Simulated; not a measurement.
A 47-atom cell of Ru vacancy + Hf on the Ru site in hcp Ru, charge 0, off equilibrium (a step of a relaxation). These are PBE, PAW (plane waves to 420 eV) values and carry that method's errors. 4×4×4 shifted k-points, no spin polarisation. The relaxation began from host sites. No random moves were made, so the site's symmetry is held. Other starts of this defect can end lower.

```
47
Lattice="8.164 0.000 0.000 0.000 9.427 0.000 0.000 0.000 8.586" Properties=species:S:1:pos:R:3 pbc="T T T"
Ru    -0.077     3.096     3.319
Ru     1.335     0.834     3.213
Hf     1.263     3.806     1.073
Ru     0.015     1.538     5.366
Ru    -0.077     3.096     7.413
Ru     1.335     0.834     7.520
Ru     1.351     3.919     5.366
Ru    -0.033     6.341     1.073
Ru     0.002     7.904     3.226
Ru     1.355     5.533     3.278
Ru     1.354     8.680     1.073
Ru    -0.026     6.307     5.366
Ru     0.002     7.904     7.507
Ru     1.355     5.533     7.455
Ru     1.368     8.659     5.366
Ru     2.842     1.468     1.073
Ru     2.734     3.097     3.297
Ru     4.113     0.756     3.237
Ru     4.118     3.932     1.073
Ru     2.712     1.526     5.366
Ru     2.734     3.097     7.436
Ru     4.113     0.756     7.495
Ru     4.094     3.936     5.366
Ru     2.732     6.364     1.073
Ru     2.722     7.880     3.223
Ru     4.069     5.499     3.218
Ru     4.103     8.634     1.073
Ru     2.739     6.298     5.366
Ru     2.722     7.880     7.509
Ru     4.069     5.499     7.515
Ru     4.094     8.634     5.366
Ru     5.438     1.541     1.073
Ru     5.444     3.120     3.235
Ru     6.839     0.803     3.217
Ru     6.715     3.912     1.073
Ru     5.459     1.561     5.366
Ru     5.444     3.120     7.498
Ru     6.839     0.803     7.515
Ru     6.804     3.944     5.366
Ru     5.472     6.305     1.073
Ru     5.458     7.853     3.219
Ru     6.808     5.505     3.222
Ru     6.828     8.669     1.073
Ru     5.446     6.287     5.366
Ru     5.458     7.853     7.513
Ru     6.808     5.505     7.511
Ru     6.795     8.662     5.366
```

Which atoms (counted from 1) feel the largest forces, and how much energy is released by the end of this relaxation?


```json
[
 {"atom": "Ru16", "Fx": "-0.41", "Fy": "0.69", "Fz": "0.00", "size (eV/Å)": "0.81"},
 {"atom": "Ru1", "Fx": "0.34", "Fy": "0.31", "Fz": "-0.47", "size (eV/Å)": "0.66"},
 {"atom": "Ru5", "Fx": "0.34", "Fy": "0.31", "Fz": "0.47", "size (eV/Å)": "0.66"},
 {"atom": "Ru19", "Fx": "-0.58", "Fy": "-0.04", "Fz": "0.00", "size (eV/Å)": "0.59"},
 {"atom": "Ru8", "Fx": "0.39", "Fy": "-0.38", "Fz": "0.00", "size (eV/Å)": "0.54"},
 {"atom": "Ru24", "Fx": "-0.20", "Fy": "-0.48", "Fz": "0.00", "size (eV/Å)": "0.52"}
]
```
Relaxation lowers the energy by 0.15 eV.
